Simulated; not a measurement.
GaN, response to strain

Take GaN in the zinc blende structure (space group F-43m, No. 216; a = 4.498 Å) as the base. Axes: x, y, z lie along the cube axes.

Strains are applied to the cell and any free atomic positions relax; under biaxial strain the out-of-plane vector relaxes too.

Level of theory: PBEsol, no spin-orbit coupling.

Candidates:
(a) biaxial strain −1.50 %, plane normal [001], relaxed out of plane
(b) biaxial strain −2.50 %, plane normal [001], relaxed out of plane
(c) biaxial strain −3.00 %, plane normal [001], relaxed out of plane
(d) biaxial strain +3.00 %, plane normal [001], relaxed out of plane
(e) biaxial strain +1.50 %, plane normal [001], relaxed out of plane

Problem. Order them by out-of-plane strain, lowest first.

Solution. (d) biaxial strain +3.00 %, plane normal [001], relaxed out of plane (-3.40 %), (e) biaxial strain +1.50 %, plane normal [001], relaxed out of plane (-1.66 %), (a) biaxial strain −1.50 %, plane normal [001], relaxed out of plane (+1.60 %), (b) biaxial strain −2.50 %, plane normal [001], relaxed out of plane (+2.63 %), (c) biaxial strain −3.00 %, plane normal [001], relaxed out of plane (+3.14 %)

Stability against distortions was not tested. This is not the structure that GaN has at room temperature and ambient pressure.
